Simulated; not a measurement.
Amorphous Zr$_{20}$O$_{43}$Al$_{2}$, 65 atoms at 5.33 g/cm³, one PBE-relaxed geometry, zone centre. Methods: PBE, scalar-relativistic without spin-orbit coupling; r2SCAN, scalar-relativistic without spin-orbit coupling; HSE06, scalar-relativistic without spin-orbit coupling. Plane waves to 420 eV (r2SCAN 500 eV); exact exchange is cut at the cell's faces. At PBE the levels at the filled edge of the gap are localised (band-tail or defect states). All rungs ran without spin polarisation.

The cell was made by melting and quenching with the CHGNet potential and then relaxed with DFT. O atoms were pushed apart under 1.9 Å during the dynamics, to hinder bonds among them. The hot cell started wider than the set density and was brought back towards it in steps. It is the lowest in DFT energy of 2 quenches. It is a model cell: composition and starting density were chosen by hand, and all elements were melted together. No dispersion term was used. Its density started from a set value of 5.15 and ended at 5.33 g/cm³. The simulated quench (nominally 380 K/ps over its main leg) is rapid and tends to freeze in more defects than a deposited or slowly cooled glass has. One small periodic cell is one sample of the glass; other quenches scatter about these values. The volume was free in the relaxation, at fixed shape. Stress components on the final sampling reach 1.1 GPa.

The relaxation ran on the zone centre alone. At PBE the level gap is 3.29 eV on a 2×2×2 Γ-centred mesh, and the spacing at the zone centre alone 3.46 eV.

What zone-centre spacing does r2SCAN give, roughly?

3.91 eV (+0.45 eV against PBE).

What zone-centre spacing does HSE06 give, roughly?

5.02 eV (+1.56 eV against PBE).

The highest filled and the lowest empty state spread over these numbers of atoms (participation numbers): PBE: 8.3 and 12.4; r2SCAN: 8.2 and 11.6; HSE06: 9.4 and 12.3.
